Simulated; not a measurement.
**Σ41 (001) twist, annealed from start 2, in Al (fcc)**

Prepared with Mendelev's EAM (Al_mm.eam.fs) run with LAMMPS: 40 ps at 600 K, cooling over 40 ps and minimisation with the cell free along the normal, at the potential's lattice parameter; then scaled to the PBE one. Geometry as solved with PBE, support functions at accuracy medium on the grid of 420 eV (unnamed code).

```xyz
638
Lattice="18.30 0.00 0.00 0.00 18.30 0.00 0.00 0.00 32.53" Properties=species:S:1:pos:R:3 pbc="T T T"
Al    16.62     0.11     0.90
Al    12.65     1.89    31.32
Al    14.55     2.12     0.91
Al    16.51     4.22     0.90
Al     8.68     1.31    31.39
Al    10.39     3.64    31.36
Al    12.43     4.05     0.90
Al    14.38     6.21     0.88
Al    16.39     8.34     0.88
Al     4.40     2.33     0.98
Al     6.33     3.02    31.43
Al     8.08     5.29    31.46
Al     9.28     7.08     3.09
Al    10.17     5.76     0.80
Al    12.12     7.93     0.70
Al    14.89    16.07     0.72
Al     0.32     2.22     0.92
Al     2.31     4.34     0.95
Al     5.81     5.01     0.84
Al     7.61     7.24     0.97
Al     9.56     9.32     0.94
Al    11.55    11.38     0.84
Al    13.71    13.26     0.95
Al    15.27    14.12    31.33
Al     0.31    16.33     0.94
Al     0.19     6.34     0.90
Al     3.62     7.01     0.81
Al     5.46     9.24     0.92
Al     7.46    11.32     0.92
Al     9.48    13.41     0.90
Al    11.63    15.39     0.99
Al    12.80    18.11     0.74
Al     1.42     9.07     0.80
Al     3.31    11.28     0.88
Al     5.37    13.32     0.91
Al     7.38    15.42     0.93
Al     9.42    17.49     0.97
Al     2.90    14.90     0.70
Al     4.88    16.99     0.73
Al     6.84     0.78     0.78
Al     2.39     0.18     0.94
Al    14.42     0.26     2.94
Al    16.55     2.20     2.92
Al    16.38     0.20     4.97
Al    10.01     0.91     3.18
Al    12.48     2.32     2.99
Al    14.54     4.31     2.93
Al    16.63     6.27     2.89
Al    12.27     0.61     5.12
Al    14.51     2.36     4.98
Al    16.67     4.23     4.96
Al     6.31     1.70     3.14
Al    10.71     1.77     0.80
Al    10.19     4.04     2.86
Al    12.35     6.24     2.83
Al    14.51     8.35     2.79
Al    17.28    10.19     2.74
Al     8.18     1.13     5.16
Al    10.48     2.78     5.21
Al    12.65     4.55     5.01
Al    14.79     6.44     4.95
Al    17.04     8.25     4.92
Al     0.22     0.08     2.92
Al     2.32     2.05     2.95
Al     4.56     3.88     3.12
Al     8.25     3.28     1.01
Al     7.29     5.06     3.02
Al    11.34     9.05     3.04
Al    13.46    10.91     2.76
Al    15.72    12.60     2.77
Al    18.04    14.21     2.73
Al     4.25     1.67     5.09
Al     6.54     3.44     5.17
Al     8.87     5.08     5.17
Al    11.01     6.90     5.16
Al    13.14     8.72     5.11
Al    15.37    10.49     4.85
Al    17.65    12.24     4.89
Al     0.34     4.17     2.93
Al     2.65     5.91     3.12
Al     5.29     7.26     2.93
Al     7.37     9.27     2.95
Al     9.46    11.26     2.92
Al    11.57    13.18     2.92
Al    13.86    14.94     3.01
Al    16.34    16.47     2.93
Al     0.26     2.05     4.96
Al     2.45     3.85     5.06
Al     4.75     5.64     5.15
Al     7.08     7.29     5.03
Al     9.24     9.17     5.02
Al    11.43    11.02     4.96
Al    13.66    12.77     4.92
Al    15.93    14.49     4.92
Al    18.18    16.27     4.97
Al     0.74     7.94     3.08
Al     3.25     9.41     2.88
Al     5.39    11.38     2.90
Al     7.51    13.37     2.92
Al     9.64    15.32     2.94
Al    11.95    17.06     3.10
Al     0.58     5.99     5.04
Al     2.92     7.79     5.08
Al     5.22     9.46     4.95
Al     7.40    11.34     4.96
Al     9.57    13.21     4.97
Al    11.80    14.99     5.04
Al    14.10    16.75     5.05
Al     1.28    11.83     2.69
Al     3.51    13.59     2.95
Al     5.60    15.55     2.99
Al     7.70    17.48     3.02
Al     1.09    10.01     4.91
Al     3.34    11.66     4.91
Al     5.56    13.52     4.97
Al     7.72    15.40     5.00
Al     9.95    17.16     5.09
Al     2.02    16.10     3.01
Al     4.12    18.07     3.07
Al     1.57    13.98     4.93
Al     3.81    15.83     5.06
Al     5.97    17.65     5.12
Al     2.07    18.14     5.02
Al    14.32     0.42     7.06
Al    16.53     2.21     7.01
Al    16.34     0.19     9.05
Al    10.25     0.83     7.16
Al    12.52     2.62     7.11
Al    14.71     4.41     7.02
Al    16.90     6.23     7.00
Al    12.30     0.62     9.10
Al    14.54     2.40     9.09
Al    16.74     4.22     9.05
Al     6.22     1.34     7.15
Al     8.51     3.09     7.19
Al    10.77     4.86     7.17
Al    12.97     6.65     7.10
Al    15.16     8.47     7.01
Al    17.40    10.24     6.93
Al     8.24     1.07     9.15
Al    10.52     2.84     9.15
Al    12.76     4.63     9.11
Al    14.96     6.45     9.05
Al    17.17     8.24     8.99
Al     0.04     0.01     7.01
Al     2.25     1.82     7.07
Al     4.48     3.60     7.13
Al     6.76     5.36     7.16
Al     8.98     7.13     7.12
Al    11.18     8.95     7.09
Al    13.40    10.75     6.99
Al    15.65    12.48     6.92
Al    17.90    14.25     6.96
Al     4.23     1.57     9.11
Al     6.49     3.33     9.16
Al     8.76     5.10     9.15
Al    10.98     6.90     9.10
Al    13.19     8.71     9.03
Al    15.40    10.49     8.96
Al    17.66    12.23     8.94
Al     0.43     4.01     7.04
Al     2.68     5.80     7.07
Al     4.98     7.58     7.10
Al     7.20     9.34     7.03
Al     9.41    11.16     7.02
Al    11.62    12.96     7.01
Al    13.87    14.72     6.99
Al    16.13    16.50     6.99
Al     0.24     2.01     9.07
Al     2.46     3.80     9.09
Al     4.72     5.56     9.11
Al     6.98     7.35     9.13
Al     9.19     9.15     9.09
Al    11.43    10.95     9.05
Al    13.64    12.73     9.00
Al    15.90    14.49     8.96
Al    18.12    16.27     8.99
Al     0.85     8.01     6.97
Al     3.15     9.78     7.01
Al     5.38    11.53     6.99
Al     7.57    13.36     7.02
Al     9.77    15.16     7.06
Al    12.04    16.92     7.09
Al     0.65     6.00     9.02
Al     2.92     7.78     9.03
Al     5.19     9.56     9.07
Al     7.38    11.35     9.06
Al     9.59    13.14     9.05
Al    11.84    14.93     9.04
Al    14.12    16.71     9.02
Al     1.36    11.99     6.95
Al     3.59    13.76     6.98
Al     5.79    15.58     7.06
Al     7.99    17.39     7.11
Al     1.12     9.98     8.96
Al     3.37    11.76     9.01
Al     5.55    13.55     9.07
Al     7.76    15.36     9.09
Al    10.01    17.14     9.11
Al     1.81    16.05     7.01
Al     4.01    17.87     7.09
Al     1.60    14.00     8.97
Al     3.80    15.79     9.03
Al     6.00    17.60     9.10
Al     2.02    18.07     9.05
Al    14.35     0.35    11.12
Al    16.54     2.20    11.11
Al    16.42     0.15    13.12
Al    10.27     0.83    11.14
Al    12.54     2.56    11.15
Al    14.78     4.41    11.08
Al    16.96     6.23    11.05
Al    12.36     0.41    13.20
Al    14.55     2.31    13.19
Al    16.70     4.24    13.17
Al     6.23     1.30    11.19
Al     8.51     3.07    11.21
Al    10.75     4.84    11.17
Al    12.98     6.69    11.06
Al    15.17     8.51    11.01
Al    17.37    10.27    10.97
Al     8.21     1.04    13.26
Al    10.54     2.72    13.25
Al    12.83     4.61    13.07
Al    14.97     6.50    13.02
Al    17.10     8.33    12.98
Al     0.04     0.00    11.05
Al     2.25     1.83    11.11
Al     4.50     3.55    11.16
Al     6.75     5.32    11.17
Al     9.02     7.11    11.14
Al    11.21     8.96    11.07
Al    13.47    10.76    11.05
Al    15.69    12.50    10.95
Al    17.95    14.22    10.94
Al     2.06    18.13    13.03
Al     6.52     3.34    13.26
Al     8.81     5.04    13.28
Al    11.07     6.94    13.10
Al    13.25     8.83    13.05
Al    15.89    10.97    13.29
Al     1.44    11.17    15.22
Al     0.44     4.04    11.10
Al     2.69     5.78    11.08
Al     4.97     7.54    11.11
Al     7.22     9.33    11.14
Al     9.41    11.16    11.11
Al    11.62    12.95    11.03
Al    13.92    14.74    10.98
Al    16.17    16.46    11.05
Al     0.25     2.07    13.13
Al     2.47     3.90    13.16
Al     4.74     5.55    13.19
Al     7.12     7.27    13.20
Al     9.32     9.17    13.17
Al    11.48    11.05    13.11
Al    13.72    12.86    12.97
Al    16.24    14.28    13.03
Al    -0.01    16.23    12.99
Al     0.87     7.99    10.98
Al     3.15     9.76    11.01
Al     5.37    11.52    11.11
Al     7.55    13.34    11.10
Al     9.77    15.12    11.06
Al    12.10    16.92    11.04
Al     0.59     6.09    13.12
Al     2.88     7.80    13.01
Al     5.25     9.44    13.16
Al     7.40    11.34    13.17
Al     9.56    13.20    13.12
Al    11.84    14.97    12.97
Al    14.30    16.51    13.14
Al     1.34    11.95    10.93
Al     3.51    13.72    11.11
Al     5.70    15.56    11.13
Al     7.94    17.36    11.15
Al     1.02    10.01    12.89
Al     3.35    11.56    13.12
Al     5.44    13.50    13.17
Al     7.64    15.33    13.13
Al     9.98    17.09    13.03
Al     1.83    16.01    10.98
Al     4.00    17.82    11.08
Al     1.16    13.44    13.20
Al     3.45    15.61    13.18
Al     5.74    17.56    13.23
Al     3.08    17.29    15.39
Al    14.53     0.15    15.18
Al    16.58     2.20    15.19
Al    10.36     0.29    15.22
Al    12.49     2.25    15.26
Al    14.58     4.28    15.21
Al    16.67     6.32    15.17
Al     4.28     1.62    13.26
Al    11.02     4.82    15.07
Al    13.11     6.80    15.00
Al    15.25     8.84    14.95
Al    17.36    12.61    15.07
Al    17.70    10.46    17.02
Al     0.24     0.06    15.09
Al     2.27     2.01    15.15
Al     4.52     3.72    15.40
Al     8.52     1.45    19.34
Al     9.37     7.16    15.25
Al    11.48     9.21    15.20
Al    13.64    11.19    15.05
Al    15.41    12.15    17.10
Al    17.17    14.53    17.15
Al     0.39     4.22    15.20
Al     2.62     6.09    15.12
Al     6.99     5.08    15.51
Al     7.41     9.30    15.22
Al     9.47    11.31    15.19
Al    11.66    13.24    15.06
Al    14.76    14.16    15.23
Al    16.57    16.37    15.07
Al     0.55     8.29    15.05
Al     1.75     8.75    17.38
Al     5.38    11.37    15.20
Al     7.41    13.39    15.20
Al     9.66    15.28    15.09
Al    12.59    16.27    15.27
Al     3.43    11.13    17.24
Al     3.29    13.38    15.16
Al     5.32    15.47    15.23
Al     7.65    17.28    15.12
Al     0.96    15.07    15.31
Al     0.80    16.86    17.33
Al    16.54     4.23    17.20
Al    12.33     3.99    17.34
Al    14.28     6.02    17.33
Al    16.18     8.10    17.30
Al     9.41     5.04    17.15
Al    11.67     7.37    17.23
Al    13.69     9.64    17.21
Al     6.21     1.41    15.38
Al     7.54     7.20    17.27
Al     9.54     9.34    17.21
Al    11.52    11.52    17.16
Al    13.10    14.00    17.32
Al    14.84    16.31    17.19
Al     0.35     2.29    17.20
Al     2.42     4.34    17.21
Al     5.36     7.30    15.25
Al     5.53     9.23    17.26
Al     7.44    11.35    17.21
Al     9.37    13.49    17.20
Al    10.96    15.91    17.39
Al    12.61    18.27    17.20
Al    14.57     2.11    17.21
Al     0.23     6.35    17.17
Al     1.21    12.92    17.24
Al     3.42     9.25    15.25
Al     5.29    13.31    17.21
Al     7.20    15.46    17.23
Al     8.83    17.83    17.42
Al    10.45     1.89    17.35
Al     3.11    15.15    17.25
Al     5.30    17.67    17.04
Al     0.54     0.46    19.30
Al     2.75     0.73    17.44
Al    16.72     0.17    17.17
Al    14.44     4.00    19.28
Al    16.28     6.16    19.29
Al    16.43     4.16    21.31
Al    10.30     3.65    19.38
Al    12.15     5.77    19.38
Al    13.96     7.93    19.31
Al    15.73    10.21    19.19
Al    12.39     3.77    21.33
Al    14.21     5.97    21.31
Al    15.97     8.22    21.28
Al     4.20     4.82    19.31
Al     7.93     5.25    19.36
Al     9.79     7.41    19.23
Al    11.67     9.64    19.21
Al    13.47    11.93    19.20
Al    15.24    14.22    19.19
Al     8.31     3.34    21.35
Al    10.10     5.56    21.36
Al    11.90     7.76    21.32
Al    13.72     9.99    21.26
Al    15.49    12.23    21.22
Al    16.62     2.20    19.23
Al     2.39     2.65    19.37
Al     3.88     6.84    17.44
Al     5.83     7.11    19.36
Al     7.62     9.33    19.25
Al     9.47    11.50    19.21
Al    11.22    13.77    19.29
Al    13.01    16.07    19.28
Al    14.77     0.02    19.21
Al     4.40     2.88    21.32
Al     6.09     5.08    21.36
Al     7.86     7.33    21.33
Al     9.67     9.52    21.26
Al    11.48    11.74    21.25
Al    13.27    14.01    21.25
Al    15.05    16.26    21.25
Al     0.18     4.40    19.22
Al     1.91     6.63    19.34
Al     3.68     8.98    19.33
Al     5.45    11.22    19.25
Al     7.28    13.38    19.23
Al     9.02    15.62    19.32
Al    10.83    17.94    19.33
Al    12.59     1.85    19.29
Al     0.30     2.43    21.33
Al     2.14     4.64    21.34
Al     3.89     6.90    21.35
Al     5.66     9.16    21.31
Al     7.46    11.36    21.26
Al     9.25    13.55    21.29
Al    11.04    15.83    21.30
Al    12.82    18.09    21.30
Al    14.64     1.99    21.30
Al    18.01     8.46    19.28
Al     1.41    10.77    19.22
Al     3.24    13.04    19.25
Al     5.08    15.26    19.22
Al     6.83    17.47    19.32
Al     8.69     2.87    15.41
Al    18.20     6.42    21.31
Al     1.68     8.70    21.30
Al     3.44    10.98    21.28
Al     5.25    13.20    21.26
Al     7.03    15.39    21.29
Al     8.81    17.64    21.33
Al    10.58     1.59    21.33
Al    17.47    12.47    19.16
Al     0.96    14.78    19.25
Al     2.86    16.98    19.31
Al     4.68     0.96    19.32
Al    17.73    10.47    21.25
Al     1.20    12.72    21.25
Al     3.02    14.97    21.29
Al     4.82    17.20    21.32
Al     6.59     1.15    21.32
Al    17.01    16.52    19.22
Al    17.26    14.47    21.24
Al     0.77    16.73    21.29
Al     2.57     0.66    21.34
Al    16.81     0.22    21.29
Al    14.45     3.95    23.31
Al    16.20     6.22    23.31
Al    16.39     4.18    25.32
Al    10.36     3.55    23.34
Al    12.18     5.76    23.33
Al    13.96     8.00    23.29
Al    15.73    10.23    23.26
Al    12.39     3.77    25.35
Al    14.19     5.99    25.32
Al    15.97     8.23    25.29
Al     6.36     3.10    23.37
Al     8.12     5.33    23.37
Al     9.91     7.56    23.33
Al    11.71     9.77    23.29
Al    13.51    12.00    23.26
Al    15.28    14.24    23.26
Al     8.38     3.32    25.38
Al    10.16     5.55    25.36
Al    11.94     7.75    25.33
Al    13.73    10.00    25.27
Al    15.51    12.23    25.25
Al     0.50     0.45    23.31
Al     2.36     2.64    23.33
Al     4.12     4.87    23.37
Al     5.89     7.11    23.35
Al     7.68     9.35    23.32
Al     9.49    11.55    23.29
Al    11.28    13.79    23.28
Al    13.06    16.05    23.29
Al    14.87     0.01    23.30
Al     4.36     2.86    25.38
Al     6.13     5.09    25.38
Al     7.90     7.33    25.36
Al     9.70     9.55    25.32
Al    11.50    11.77    25.29
Al    13.29    14.02    25.29
Al    15.06    16.25    25.28
Al     0.08     4.39    23.33
Al     1.88     6.66    23.33
Al     3.67     8.92    23.33
Al     5.45    11.16    23.30
Al     7.25    13.37    23.30
Al     9.05    15.59    23.31
Al    10.82    17.84    23.32
Al    12.60     1.78    23.32
Al     0.30     2.41    25.31
Al     2.12     4.64    25.36
Al     3.90     6.89    25.36
Al     5.68     9.12    25.33
Al     7.48    11.34    25.31
Al     9.27    13.57    25.30
Al    11.06    15.81    25.31
Al    12.83    18.07    25.32
Al    14.65     1.99    25.30
Al    17.96     8.46    23.29
Al     1.43    10.71    23.28
Al     3.23    12.94    23.29
Al     5.03    15.16    23.31
Al     6.82    17.40    23.32
Al     8.59     1.32    23.36
Al    18.18     6.44    25.33
Al     1.66     8.69    25.32
Al     3.45    10.93    25.31
Al     5.24    13.14    25.31
Al     7.05    15.37    25.32
Al     8.82    17.60    25.34
Al    10.60     1.55    25.35
Al    17.49    12.47    23.26
Al     0.99    14.71    23.28
Al     2.77    16.95    23.32
Al     4.58     0.87    23.35
Al    17.73    10.47    25.26
Al     1.21    12.70    25.27
Al     3.01    14.93    25.30
Al     4.81    17.15    25.33
Al     6.60     1.09    25.37
Al    17.05    16.47    23.28
Al    17.28    14.46    25.26
Al     0.76    16.70    25.30
Al     2.56     0.64    25.34
Al    16.84     0.21    25.28
Al    14.39     4.01    27.40
Al    16.19     6.21    27.34
Al    16.44     4.20    29.40
Al    10.41     3.56    27.38
Al    12.18     5.74    27.38
Al    13.96     7.99    27.30
Al    15.75    10.23    27.30
Al    14.60     2.05    29.36
Al    14.21     6.02    29.39
Al    15.98     8.25    29.34
Al     6.36     3.08    27.38
Al     8.13     5.32    27.38
Al     9.93     7.55    27.35
Al    11.73     9.77    27.31
Al    13.52    11.99    27.31
Al    15.29    14.22    27.31
Al     8.36     3.32    29.41
Al    10.17     5.54    29.36
Al    11.98     7.77    29.32
Al    13.77     9.96    29.29
Al    15.53    12.18    29.36
Al     0.54     0.40    27.34
Al     2.33     2.62    27.35
Al     4.12     4.86    27.38
Al     5.90     7.10    27.38
Al     7.68     9.32    27.36
Al     9.49    11.56    27.33
Al    11.29    13.77    27.31
Al    13.06    16.01    27.31
Al    14.84    18.28    27.32
Al     4.34     2.82    29.38
Al     6.12     5.08    29.41
Al     7.89     7.31    29.39
Al     9.68     9.55    29.34
Al    11.51    11.75    29.31
Al    13.30    13.96    29.31
Al    15.06    16.23    29.30
Al     0.12     4.40    27.35
Al     1.90     6.65    27.34
Al     3.67     8.91    27.33
Al     5.47    11.13    27.34
Al     7.28    13.34    27.34
Al     9.07    15.58    27.32
Al    10.86    17.83    27.34
Al    12.64     1.81    27.35
Al     0.34     2.37    29.41
Al     2.10     4.60    29.37
Al     3.89     6.89    29.36
Al     5.65     9.13    29.39
Al     7.47    11.33    29.39
Al     9.33    13.54    29.39
Al    11.08    15.76    29.32
Al    12.86    18.06    29.31
Al    16.63     2.20    27.36
Al    17.96     8.46    27.33
Al     1.43    10.69    27.32
Al     3.22    12.92    27.31
Al     5.05    15.13    27.31
Al     6.84    17.37    27.34
Al     8.61     1.31    27.36
Al    18.19     6.42    29.34
Al     1.68     8.70    29.32
Al     3.44    10.94    29.33
Al     5.28    13.12    29.34
Al     7.11    15.32    29.34
Al     8.87    17.59    29.34
Al    10.67     1.61    29.35
Al    17.51    12.47    27.30
Al     0.99    14.70    27.30
Al     2.80    16.91    27.33
Al     4.58     0.84    27.36
Al    17.72    10.50    29.35
Al     1.18    12.71    29.33
Al     3.01    14.90    29.29
Al     4.84    17.10    29.32
Al     6.61     1.05    29.38
Al    17.05    16.47    27.31
Al    17.26    14.40    29.37
Al     0.73    16.65    29.34
Al     2.55     0.60    29.35
Al    16.82     0.18    29.37
Al    14.42     4.07    31.39
Al    16.30     6.24    31.42
Al    12.24     5.83    31.32
Al    14.22     8.30    31.50
Al     9.90     7.58    31.33
Al    11.74     9.73    31.25
Al    13.59    11.79    31.29
Al     0.49     0.28    31.44
Al     2.36     2.48    31.45
Al     4.04     4.81    31.34
Al     5.80     7.11    31.41
Al     7.61     9.30    31.44
Al     9.50    11.47    31.41
Al    11.42    13.64    31.41
Al    13.05    15.98    31.26
Al    16.62     2.19    31.42
Al     0.19     4.36    31.44
Al     1.86     6.69    31.31
Al     3.59     9.00    31.40
Al     5.44    11.19    31.42
Al     7.35    13.35    31.42
Al     9.24    15.53    31.44
Al    10.91    17.84    31.28
Al    14.81    -0.02    31.35
Al    17.98     8.54    31.27
Al     1.38    10.84    31.33
Al     3.21    12.97    31.31
Al     5.09    15.09    31.32
Al     6.95    17.25    31.33
Al     0.91    14.63    31.35
Al     2.76    16.86    31.31
Al     4.61     0.73    31.34
Al    16.96    16.39    31.34
```
